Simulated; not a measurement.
Band-edge transport in monolayers: monolayer Sb under several functionals (unnamed code without spin-orbit coupling). The PBE cell:

```
Sb
1.0
    4.12169     0.00000     0.00000
   -2.06084     3.56949     0.00000
    0.00000     0.00000    17.40652
Sb
2
Direct
  0.66667   0.33333   0.54695
  0.33333   0.66667   0.45305
```

| Functional | cell relaxed with | band gap | electron conductivity mass | hole conductivity mass |
|---|---|---|---|---|
| PBE | PBE | 1.29 eV | 0.23 mₑ | 0.27 mₑ |
| HSE06 | PBE | … | … | … |

**Question.** Given the cheaper levels, estimate the HSE06 row.

**Answer.** 
- HSE06, band gap: 1.79 eV
- HSE06, electron conductivity mass: 0.22 mₑ
- HSE06, hole conductivity mass: 0.26 mₑ

For the band gap, PBE gives 1.29 eV and HSE06 1.79 eV: PBE lies 28 % below.

Masses are for dilute carriers at 300 K, harmonic means over directions unless an axis is named. Spin-orbit coupling is left out; without it the gap and masses of crystals with these elements can be far off.
